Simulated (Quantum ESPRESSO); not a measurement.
## Several settings converged on a (110) slab of Nb (cut from a parent of space group no. 229; 3 atoms in the cell)

```
Nb
1.0
    1.65825     2.34512     0.00000
   -1.65825     2.34512     0.00000
    0.00000     0.00000    18.69019
Nb
3
Cartesian
  0.00000   0.00000   7.00000
  1.65825   0.00000   9.34510
  1.65825   2.34512  11.69019
```

Base method: PBE, GBRV 1.5 ultrasoft (PBE) pseudopotentials (plane waves; Quantum ESPRESSO).

Base settings: ecutwfc = 40 Ry; ecutrho = 320 Ry; occupations = smearing; smearing = fermi-dirac; degauss = 0.0073499 Ry; mixing_mode = local-TF; potentials = {Nb: nb_pbe_v1.uspp.F.UPF}; K_POINTS = automatic 9 9 1 0 0 0; conv_thr = 1e-11 Ry; mixing_beta = 0.2.

The count of work is k-points × plane waves × bands × iterations; it is no time. Core times come from one kind of shared machine, to one figure; runs under 30 s give none.

**The vacuum**

The mesh stays at the base's, so the ladder's end is converged at best in this setting alone.

Only quantities that move along the ladder and can be compared are tabulated.

```tsv
vacuum between outermost atoms (Å)	free energy less the last step's (meV/atom)	largest difference of a force vector from the last step's (eV/Å)	count of work / last	core time / last (rough)
3.0	-432.55	0.391	0.14	0.2
5.0	-66.64	0.255	0.12	0.1
14.0	-0.12	0.001	0.35	0.3
30.0	0.00	0.000	1.0	1
```

Smallest vacuum between outermost atoms (Å) that holds the forces within 0.005 eV/Å of the last step, with all finer ones: 14.0, at 0.35 of the last step's count of work and about 0.3 of the last step's time; the step before is off by 0.26 eV/Å.

Smallest vacuum between outermost atoms (Å) that holds the free energy within 5 meV/atom of the last step, with all finer ones: 14.0, at 0.35 of the last step's count of work and about 0.3 of the last step's time; the step before is off by 67 meV/atom.

**The k-point mesh**

Only quantities that move along the ladder and can be compared are tabulated.

| K_POINTS | free energy less the last step's (meV/atom) | largest difference of a force vector from the last step's (eV/Å) | count of work / last | core time / last (rough) |
|---|---|---|---|---|
| automatic 4 4 1 0 0 0 | 69.35 | 0.054 | 0.039 | 0.10 |
| automatic 6 6 1 0 0 0 | -2.70 | 0.052 | 0.073 | 0.1 |
| automatic 9 9 1 0 0 0 | 1.61 | 0.003 | 0.15 | 0.2 |
| automatic 23 23 1 0 0 0 | 0.00 | 0.000 | 1.0 | 1 |

Coarsest K_POINTS that holds the free energy within 5 meV/atom of the last step, with all finer ones: automatic 6 6 1 0 0 0, at 0.073 of the last step's count of work and about 0.1 of the last step's time; the step before is off by 69 meV/atom.

Coarsest K_POINTS that holds the forces within 0.01 eV/Å of the last step, with all finer ones: automatic 9 9 1 0 0 0, at 0.15 of the last step's count of work and about 0.2 of the last step's time; the step before is off by 0.052 eV/Å.

**The depth of the slab**

On a (110) slab of Nb (cut from a parent of space group no. 229; 1 atoms in the cell), and deeper slabs.

Surface energy = (E_slab − N e_bulk)/2A, with e_bulk from the bulk crystal on its finest mesh (560 k-points); errors per atom of slab and bulk, whose meshes differ, grow with N.

The mesh stays at the base's, so the ladder's end is converged at best in this setting alone.

Only quantities that move along the ladder and can be compared are tabulated.

| atoms | unrelaxed surface energy (J/m²) | count of work / last | core time / last (rough) |
|---|---|---|---|
| 1 | 2.639 | 0.032 | 0.05 |
| 3 | 2.160 | 0.14 | 0.1 |
| 7 | 2.142 | 1.0 | 1 |

Smallest size that holds the unrelaxed surface energy within 0.05 J/m² of the last step, with all finer ones: 3, at 0.14 of the last step's count of work and about 0.1 of the last step's time; the step before is off by 0.50 J/m².

On the base run: the starting cell has typed, rounded lattice constants, without a prior relaxation at this level. The slab is cut from that crystal, and its faces are unrelaxed. Its lattice was rescaled by up to half a per cent. Spin polarisation is off.
